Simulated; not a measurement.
An input (PBE, scalar-relativistic without spin-orbit coupling, earlier PAW set):

Input:
```yaml
crystal:
  lattice:
    - [2.8661684052, 0, 0]
    - [-0.9553894684, 2.7022494871, 0]
    - [0, 0, 17.3402167032]
  atoms:
    - { symbol: Nb, position: [0.25, 0.25, 0.4325205462] }
    - { symbol: Nb, position: [0.75, 0.75, 0.5674794538] }
basis: { ecutwfc: 420, ecutrho_ratio: 4, xc_grid: 2, fft_grid_basis: typed }
kpoints: { mp_grid: { grid: [17, 17, 1] } }
hamiltonian:
  xc: pbe
  dispersion: none
  pseudopotentials: { paw: { folder: ./paw }, kind: paw }
scf: { occupations: { method: fermi_dirac, width: 0.05 }, convergence: { dr2_threshold: 0.0000000002 } }
relax: { f_tol: 0.01, max_steps: 50 }
output: { forces: true, stress: true }
checkpoint: { write: state.ck, write_every: 1000 }
```

**Question.** Which symmetry and how many k-points will the program report, and about how many plane waves at Γ?

**Answer.** Space group Cmme (ITA 67) with 8 operations, k-points 81 of 289, and 2631 plane waves at Γ.

Whether these cells are dynamically stable was not tested. The final runs are not spin-polarised. The cell was made from Nb in the bcc (W type) structure (space group Im-3m, No. 229) by this change: a free-standing slab of 2 layers (2 atoms, 1 a layer) is cut normal to [110], with 15 Å of vacuum and the in-plane cell held at bulk.
